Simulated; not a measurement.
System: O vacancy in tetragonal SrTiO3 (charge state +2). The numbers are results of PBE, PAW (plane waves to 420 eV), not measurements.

80-site cell at the relaxed PBE lattice, one k-point at (0.250, 0.250, 0.250), smearing 0.01 eV, spin-restricted, no finite-size correction. Static, classical nuclei. The charge state is imposed; whether it is stable for some Fermi level was not computed. Forms of the defect that were not tried may lie lower.

Barriers: single points on a 2×2×2 k-point mesh shifted by half a step at the bands' geometries.

Relaxed starting cell (atoms counted from 1):

```yaml
crystal:
  lattice:
    - [11.11060, 0.00000, 0.00000]
    - [0.00000, 11.11060, 0.00000]
    - [0.00000, 0.00000, 7.89363]
  atoms:
    - { symbol: Sr, position: [0.24543, 0.99568, 0.24785] }
    - { symbol: Sr, position: [0.25310, 0.50409, 0.25710] }
    - { symbol: Sr, position: [0.74798, 0.99953, 0.24565] }
    - { symbol: Sr, position: [0.74461, 0.49697, 0.24785] }
    - { symbol: Sr, position: [0.99300, 0.24408, 0.25226] }
    - { symbol: Sr, position: [0.99838, 0.75299, 0.25026] }
    - { symbol: Sr, position: [0.50202, 0.25025, 0.24991] }
    - { symbol: Sr, position: [0.49659, 0.74821, 0.24871] }
    - { symbol: Ti, position: [0.99371, 0.99896, 0.99303] }
    - { symbol: Ti, position: [0.98880, 0.51154, 0.99520] }
    - { symbol: Ti, position: [0.50030, 0.99261, 0.99054] }
    - { symbol: Ti, position: [0.49475, 0.50078, 0.99261] }
    - { symbol: Ti, position: [0.26203, 0.23848, 0.99507] }
    - { symbol: Ti, position: [0.24673, 0.74775, 0.99267] }
    - { symbol: Ti, position: [0.74550, 0.24715, 0.99259] }
    - { symbol: Ti, position: [0.74278, 0.75046, 0.99070] }
    - { symbol: O, position: [0.24488, 0.25824, 0.24637] }
    - { symbol: O, position: [0.25312, 0.74839, 0.25316] }
    - { symbol: O, position: [0.75221, 0.24821, 0.25378] }
    - { symbol: O, position: [0.75605, 0.74510, 0.25251] }
    - { symbol: O, position: [0.00040, 0.00267, 0.25355] }
    - { symbol: O, position: [0.00984, 0.49564, 0.24681] }
    - { symbol: O, position: [0.49702, 0.00701, 0.25251] }
    - { symbol: O, position: [0.50026, 0.50356, 0.25308] }
    - { symbol: O, position: [0.12132, 0.86877, 0.00857] }
    - { symbol: O, position: [0.62126, 0.37037, 0.00898] }
    - { symbol: O, position: [0.61931, 0.86904, 0.01209] }
    - { symbol: O, position: [0.12657, 0.13397, 0.00344] }
    - { symbol: O, position: [0.14062, 0.60737, 0.00265] }
    - { symbol: O, position: [0.63159, 0.12024, 0.00070] }
    - { symbol: O, position: [0.63581, 0.61863, 0.00058] }
    - { symbol: O, position: [0.35845, 0.38974, 0.00493] }
    - { symbol: O, position: [0.36914, 0.88515, 0.00341] }
    - { symbol: O, position: [0.88559, 0.37521, 0.00592] }
    - { symbol: O, position: [0.87085, 0.88060, 0.00361] }
    - { symbol: O, position: [0.38386, 0.13428, 0.99374] }
    - { symbol: O, position: [0.38884, 0.63755, 0.99896] }
    - { symbol: O, position: [0.87851, 0.12731, 0.99991] }
    - { symbol: O, position: [0.88447, 0.63307, 0.99383] }
    - { symbol: Sr, position: [0.99490, 0.24590, 0.74241] }
    - { symbol: Sr, position: [0.99832, 0.75299, 0.73894] }
    - { symbol: Sr, position: [0.50174, 0.24994, 0.73876] }
    - { symbol: Sr, position: [0.49680, 0.74809, 0.73979] }
    - { symbol: Sr, position: [0.24699, 0.99642, 0.74108] }
    - { symbol: Sr, position: [0.25151, 0.50252, 0.73889] }
    - { symbol: Sr, position: [0.74822, 0.99967, 0.74075] }
    - { symbol: Sr, position: [0.74517, 0.49849, 0.74087] }
    - { symbol: Ti, position: [0.24418, 0.25132, 0.49322] }
    - { symbol: Ti, position: [0.24673, 0.74857, 0.49258] }
    - { symbol: Ti, position: [0.74729, 0.24791, 0.49285] }
    - { symbol: Ti, position: [0.74622, 0.74893, 0.49000] }
    - { symbol: Ti, position: [0.99718, 0.99798, 0.49314] }
    - { symbol: Ti, position: [0.99839, 0.49673, 0.49351] }
    - { symbol: Ti, position: [0.49540, 0.99959, 0.48998] }
    - { symbol: Ti, position: [0.49796, 0.49769, 0.49252] }
    - { symbol: O, position: [0.00450, 0.99834, 0.75376] }
    - { symbol: O, position: [0.01343, 0.48887, 0.75978] }
    - { symbol: O, position: [0.50412, 0.99649, 0.75411] }
    - { symbol: O, position: [0.50243, 0.49686, 0.75419] }
    - { symbol: O, position: [0.24054, 0.26408, 0.76003] }
    - { symbol: O, position: [0.24885, 0.75291, 0.75415] }
    - { symbol: O, position: [0.75016, 0.25515, 0.75372] }
    - { symbol: O, position: [0.74851, 0.75494, 0.75407] }
    - { symbol: O, position: [0.37099, 0.12476, 0.51001] }
    - { symbol: O, position: [0.37367, 0.62300, 0.50730] }
    - { symbol: O, position: [0.87275, 0.12212, 0.50769] }
    - { symbol: O, position: [0.87599, 0.61982, 0.50973] }
    - { symbol: O, position: [0.38224, 0.37177, 0.50018] }
    - { symbol: O, position: [0.38041, 0.87330, 0.50145] }
    - { symbol: O, position: [0.88267, 0.37164, 0.49994] }
    - { symbol: O, position: [0.88191, 0.87141, 0.50165] }
    - { symbol: O, position: [0.12246, 0.13210, 0.50217] }
    - { symbol: O, position: [0.12258, 0.63166, 0.50265] }
    - { symbol: O, position: [0.62200, 0.13129, 0.50440] }
    - { symbol: O, position: [0.62377, 0.62979, 0.50405] }
    - { symbol: O, position: [0.13362, 0.38275, 0.49894] }
    - { symbol: O, position: [0.13169, 0.88159, 0.49927] }
    - { symbol: O, position: [0.63206, 0.38114, 0.49917] }
    - { symbol: O, position: [0.63153, 0.88050, 0.49455] }
```
Cell charge +2.

End state 1 differs by these moves (Å; atoms that move under 0.15 Å are left out):

| atom | element | Δx | Δy | Δz |
|---|---|---|---|---|
| 9 | Ti | -0.07 | -0.11 | 0.13 |
| 10 | Ti | 0.14 | -0.09 | 0.10 |
| 11 | Ti | 0.02 | 0.10 | 0.14 |
| 12 | Ti | 0.10 | 0.05 | 0.14 |
| 13 | Ti | -0.01 | 0.26 | 0.11 |
| 14 | Ti | 0.08 | 0.06 | 0.12 |
| 15 | Ti | 0.07 | 0.09 | 0.13 |
| 16 | Ti | 0.03 | -0.05 | 0.16 |
| 17 | O | -0.12 | -0.28 | -0.04 |
| 20 | O | -0.17 | -0.06 | -0.05 |
| 21 | O | 0.17 | 0.14 | -0.10 |
| 25 | O | 0.11 | 0.21 | -0.11 |
| 28 | O | -0.12 | 2.49 | -0.06 |
| 29 | O | -0.17 | 0.16 | -0.12 |
| 31 | O | -0.11 | 0.05 | -0.19 |
| 32 | O | 0.16 | -0.16 | 0.11 |
| 33 | O | 0.11 | -0.18 | 0.05 |
| 34 | O | -0.20 | 0.05 | 0.03 |
| 36 | O | -0.26 | -0.20 | 0.00 |
| 37 | O | -0.15 | -0.16 | -0.03 |
| 51 | Ti | 0.09 | 0.06 | 0.17 |
| 52 | Ti | 0.08 | 0.08 | 0.12 |
| 54 | Ti | 0.07 | 0.03 | 0.15 |
| 55 | Ti | 0.06 | 0.06 | 0.16 |
| 57 | O | -0.21 | 0.05 | -0.10 |
| 59 | O | -0.14 | -0.10 | -0.05 |
| 60 | O | 0.08 | -0.18 | -0.06 |
| 63 | O | 0.13 | 0.06 | -0.05 |
| 68 | O | -0.11 | -0.02 | -0.13 |
| 71 | O | -0.06 | 0.03 | -0.16 |

Q: What is the computed forward and backward barriers to end state 1 (PBE, PAW)?

A: forward 0.45 eV, backward 0.45 eV; at the saddle point atom 28 has neighbours Ti at 1.78 Å. The check of the saddle point's order was inconclusive.
